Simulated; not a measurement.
**bcc W (0 0 1) on antifluorite Mg2Si (0 0 1) (film strained to the substrate, started from cuts of the bulks and a machine-learned relaxation; slabs Mg12Si5 and W12, which can lie off the formulas)**

A periodic stack without vacuum, bcc W (0 0 1) on antifluorite Mg2Si (0 0 1) (film strained to the substrate, started from cuts of the bulks and a machine-learned relaxation; slabs Mg12Si5 and W12, which can lie off the formulas): substrate slab Mg12Si5, film W12, surface cells [[1, 0], [1, 1]] and [[-1, 1], [-1, -1]], film strained by -0.1 and -0.1 %, outermost planes Mg/Mg and W/W as cut, which need not be the usual terminations and can put a slab off its formula.

The start was prepared with a machine-learned potential, and the result is one local minimum, with the in-plane cell held and forces under 0.04 eV/Å; the film can end far from its bulk form.

These are PBE (plane waves to 420 eV, PAW) values and carry that method's errors. Scalar-relativistic, without spin–orbit coupling; the runs are not spin-polarised. Its k-point mesh 7×7×1, Fermi–Dirac width 0.05 eV.

The interface area is 20.2 Å². The period is 27.29 Å. The heights between the nearest atoms of the two slabs at the two interfaces comes out as 1.81 and 1.81 Å and the Mg–W contacts across the interfaces within 1.22 times the sum of covalent radii is 20, mean 2.99 Å. The hole barrier (PBE) comes out as 0.12 eV and the electron barrier (PBE) comes out as 0.10 eV.

```
CELL_PARAMETERS angstrom
      4.49948     0.00000    -0.00025
      0.00000     4.49947    -0.02956
      2.25059     0.17962    27.29098
ATOMIC_POSITIONS crystal
  Mg 0.46283 0.88853 0.14249
  Mg 0.96247 0.38774 0.14252
  Mg 0.02004 0.38746 0.02786
  Mg 0.52046 0.88809 0.02784
  Mg 0.34659 0.88699 0.37619
  Mg 0.84654 0.38731 0.37623
  Mg 0.90472 0.38725 0.25959
  Mg 0.40465 0.88693 0.25963
  Mg 0.23056 0.88772 0.60825
  Mg 0.73035 0.38698 0.60823
  Mg 0.78751 0.38779 0.49346
  Mg 0.28767 0.88829 0.49348
  Si 0.93355 0.88755 0.20119
  Si 0.49147 0.38827 0.08479
  Si 0.81720 0.88751 0.43470
  Si 0.37566 0.38695 0.31792
  Si 0.25870 0.38805 0.55127
  W  0.66990 0.38632 0.72993
  W  0.17024 0.88637 0.72991
  W  0.69608 0.88717 0.67753
  W  0.19759 0.38714 0.67440
  W  0.61124 0.38671 0.84663
  W  0.11169 0.88669 0.84643
  W  0.64015 0.88663 0.78960
  W  0.13993 0.38651 0.78940
  W  0.55317 0.38764 0.96163
  W  0.05491 0.88772 0.95850
  W  0.58174 0.88667 0.90613
  W  0.08145 0.38652 0.90611
```
